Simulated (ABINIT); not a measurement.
Worked example: self-consistent single point of In₃Ge (P6_3/mmc, 8 atoms in the cell) in ABINIT

Method: PBEsol, norm-conserving pseudopotentials (PseudoDojo nc-sr-04 PBEsol standard) (plane waves; ABINIT).

Input:

```
# In3Ge, PseudoDojo nc-sr-04 PBEsol standard
pp_dirpath "./"
pseudos "In.upf, Ge.upf"
acell 12.4068391790 12.4068391790 9.8564032852
rprim
         1.0000000000   -0.0000000195    0.0000000000
        -0.4999999831    0.8660254136    0.0000000000
         0.0000000000    0.0000000000    1.0000000000
natom 8
ntypat 2
znucl 49 32
typat 1 1 1 1 1 1 2 2
xred
         0.3427400000    0.1713700000    0.7500000000
         0.6572600000    0.8286300000    0.2500000000
         0.1713700000    0.3427400000    0.2500000000
         0.8286300000    0.6572600000    0.7500000000
         0.8286300000    0.1713700000    0.7500000000
         0.1713700000    0.8286300000    0.2500000000
         0.6666666667    0.3333333333    0.2500000000
         0.3333333333    0.6666666667    0.7500000000
ecut 39 Ha
occopt 7
tsmear 0.00734986
nband 66
kptopt 1
ngkpt 3 3 4
nshiftk 1
shiftk 0 0 0
nstep 50
tolvrs 1.0e-12
prtwf 0
prtden 0
prtvol 1
enunit 1
```

Output (repeated stretches shortened):

```
 Symmetries : space group P6_3/m m c (#194); Bravais hP (primitive hexag.)

 -outvars: echo values of preprocessed input variables --------
            acell      1.2406839179E+01  1.2406839179E+01  9.8564032852E+00 Bohr
             ecut      3.90000000E+01 Hartree
           enunit           1
              ixc     -116133
         kptrlatt        3    0    0      0    3    0      0    0    4
          kptrlen      3.72205175E+01
            natom           8
            nband          66
            ngfft          72      72      60
             nkpt           9
            nstep          50
             nsym          24
           ntypat           2
           occopt           7
            rprim      1.0000000000E+00 -1.9500000000E-08  0.0000000000E+00
                      -4.9999998310E-01  8.6602541360E-01  0.0000000000E+00
                       0.0000000000E+00  0.0000000000E+00  1.0000000000E+00
          spgroup         194
           tolvrs      1.00000000E-12
           tsmear      7.34986000E-03 Hartree
            typat      1  1  1  1  1  1  2  2
             xred      3.4274000000E-01  1.7137000000E-01  7.5000000000E-01
                       6.5726000000E-01  8.2863000000E-01  2.5000000000E-01
                       1.7137000000E-01  3.4274000000E-01  2.5000000000E-01
                       8.2863000000E-01  6.5726000000E-01  7.5000000000E-01
                       8.2863000000E-01  1.7137000000E-01  7.5000000000E-01
                       1.7137000000E-01  8.2863000000E-01  2.5000000000E-01
                       6.6666666667E-01  3.3333333333E-01  2.5000000000E-01
                       3.3333333333E-01  6.6666666667E-01  7.5000000000E-01
            znucl       49.00000   32.00000

== DATASET  1 ==================================================================

 Real(R)+Recip(G) space primitive vectors, cartesian coordinates (Bohr,Bohr^-1):
 R(1)= 12.4068392 -0.0000002  0.0000000  G(1)=  0.0806007  0.0465348  0.0000000
 R(2)= -6.2034194 10.7446380  0.0000000  G(2)=  0.0000000  0.0930697  0.0000000
 R(3)=  0.0000000  0.0000000  9.8564033  G(3)=  0.0000000  0.0000000  0.1014569
 Unit cell volume ucvol=  1.3139275E+03 bohr^3
 Angles (23,13,12)=  9.00000000E+01  9.00000000E+01  1.20000000E+02 degrees

 getcut: wavevector=  0.0000  0.0000  0.0000  ngfft=  72  72  60
         ecut(hartree)=     39.000   => boxcut(ratio)=   2.06431

12 -116133 2 -1 1940                          pspcod,pspxc,lmax,lloc,mmax
     nproj     2     2     2

12 -116133 2 -1 1560                          pspcod,pspxc,lmax,lloc,mmax
     nproj     2     2     2

   2.25582951E+04                                ecore*ucvol(ha*bohr**3)

_setup2: Arith. and geom. avg. npw (full set) are   15289.250   15289.242

--- !BeginCycle
solver: {iscf: 7, nstep: 50, nline: 4, wfoptalg: 0, }
tolerances: {tolvrs: 1.00E-12, }
...

     iter   Etot(hartree)      deltaE(h)  residm     vres2
 ETOT  1  -566.57847134844    -5.666E+02 8.016E-01 2.947E+03
 ETOT  2  -575.32227795515    -8.744E+00 6.754E-02 6.133E+03
 ETOT  3  -576.01913197614    -6.969E-01 1.374E-02 8.575E+02
 ETOT  4  -576.11760334415    -9.847E-02 9.208E-03 2.573E+02
 ETOT  5  -576.14435191157    -2.675E-02 4.685E-03 6.317E+01
 ETOT  6  -576.15274055168    -8.389E-03 7.211E-03 4.711E+00
   [... 6 lines left out ...]
 ETOT 13  -576.15336485335     1.160E-11 6.417E-05 3.781E-09
 ETOT 14  -576.15336485336    -1.035E-11 8.537E-05 2.245E-09
 ETOT 15  -576.15336485337    -8.640E-12 3.357E-05 1.073E-10
 ETOT 16  -576.15336485334     2.569E-11 4.362E-05 1.986E-11
 ETOT 17  -576.15336485336    -1.955E-11 1.711E-05 3.367E-14

 At SCF step   17       vres2   =  3.37E-14 < tolvrs=  1.00E-12 =>converged.

 Cartesian components of stress tensor (hartree/bohr^3)
  sigma(1 1)=  1.31010553E-04  sigma(3 2)=  0.00000000E+00
  sigma(2 2)=  1.31010551E-04  sigma(3 1)=  0.00000000E+00
  sigma(3 3)= -1.62300215E-04  sigma(2 1)= -1.90566177E-13

 ----iterations are completed or convergence reached----

 reduced coordinates (array xred) for    8 atoms
       0.342740000000      0.171370000000      0.750000000000
       0.657260000000      0.828630000000      0.250000000000
       0.171370000000      0.342740000000      0.250000000000
       0.828630000000      0.657260000000      0.750000000000
       0.828630000000      0.171370000000      0.750000000000
       0.171370000000      0.828630000000      0.250000000000
       0.666666666667      0.333333333333      0.250000000000
       0.333333333333      0.666666666667      0.750000000000
 cartesian forces (eV/Angstrom) at end:
    1      0.01419840767766     0.00819745412477    -0.00000000000000
    2     -0.01419840767766    -0.00819745412477    -0.00000000000000
    3      0.00000000031970     0.01639490880370    -0.00000000000000
    4     -0.00000000031970    -0.01639490880370     0.00000000000000
    5     -0.01419840735795     0.00819745467892    -0.00000000000000
    6      0.01419840735795    -0.00819745467892     0.00000000000000
    7      0.00000000000000    -0.00000000000000     0.00000000000000
    8      0.00000000000000    -0.00000000000000     0.00000000000000
 frms,max,avg= 8.1974544E-03 1.6394909E-02   0.000E+00  0.000E+00  0.000E+00 e/A
 length scales= 12.406839179000 12.406839179000  9.856403285200 bohr
              =  6.565416524168  6.565416524168  5.215783977199 angstroms
 Fermi (or HOMO) energy (eV) =   6.38183   Average Vxc (eV)= -10.90305
 Eigenvalues (   eV  ) for nkpt=   9  k points:
 kpt#   1, nband= 66, wtk=  0.02778, kpt=  0.0000  0.0000  0.0000 (reduced coord)
 -18.36115  -18.36115  -18.36088  -18.36088  -18.32580  -18.32580  -18.32476  -18.32476
 -18.31348  -18.31291   -8.49363   -8.45046   -8.45046   -8.43809   -8.38035   -8.35769
  -8.33178   -8.33178   -8.31520   -8.31362   -8.31362   -8.24963   -8.24963   -8.16915
  -8.16439   -8.12974   -8.12974   -8.11937   -8.11937   -8.09667   -8.09667   -8.05943
  -8.05943   -8.00875   -8.00875   -7.96956   -7.96956   -7.96265   -7.92541   -7.91468
  -4.30751   -1.48880    0.75027    1.20078    1.20078    1.57795    1.57795    1.78941
   2.49400    4.60757    5.75870    6.23278    6.23278    6.63521    6.78540    6.78540
   7.33681    7.33681    8.65966    9.10456    9.10456    9.48348    9.48348   10.55006
  12.58538   12.58539
 prteigrs : prtvol=0 or 1, do not print more k-points.

--- !EnergyTerms
comment             : Components of total free energy in Hartree
kinetic             :  3.84420219960103E+02
hartree             :  1.29664719806178E+02
xc                  : -1.62073298036912E+02
Ewald energy        : -3.70032566492303E+02
psp_core            :  1.71685996002675E+01
local_psp           : -3.92666283991292E+02
non_local_psp       : -1.82629341064798E+02
internal            : -5.76147950218756E+02
'-kT*entropy'       : -5.41463460289065E-03
total_energy        : -5.76153364853359E+02
total_energy_eV     : -1.56779303732554E+04
band_energy         : -2.95957699260570E+01
...

-Cartesian components of stress tensor (GPa)         [Pressure= -9.7796E-01 GPa]
- sigma(1 1)=  3.85446290E+00  sigma(3 2)=  0.00000000E+00
- sigma(2 2)=  3.85446284E+00  sigma(3 1)=  0.00000000E+00
- sigma(3 3)= -4.77503637E+00  sigma(2 1)= -5.60664955E-09

 Calculation completed.
```

The run converged in 17 iterations.

The starting cell comes from a database of computed structures (which also holds hypothetical and non-ambient phases and stackings), without a prior relaxation at this level. Its lattice was rescaled by a random factor within 2.5 % of one.

Cost on one core of a shared machine: roughly 10 min.
